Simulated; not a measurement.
# Rock-salt CsH: properties by level of theory

Reference values: formation enthalpy -0.281 eV/atom (measured, 298 K, copied from a table, unchecked, not corrected to a static lattice; as tabulated in the CRC Handbook).

```
level (code)           lattice constant a (Å)  formation enthalpy (eV/atom)
---------------------  ----------------------  ----------------------------
PBE                            6.434                        -0.160
PBE-D3(BJ)                     6.318                        -0.224
PBE-D4                         6.263                        -0.293
r²SCAN                         6.383                        -0.260
r²SCAN-D4                      6.305                        -0.316
r²SCAN+rVV10                   6.286                        -0.294
```

The program's density-functional and Hartree–Fock values are scalar-relativistic unless marked +SOC, with PAW data made under PBE.

Static lattice: no zero-point or thermal effects.

The program is a quantum-chemistry and plane-wave code.
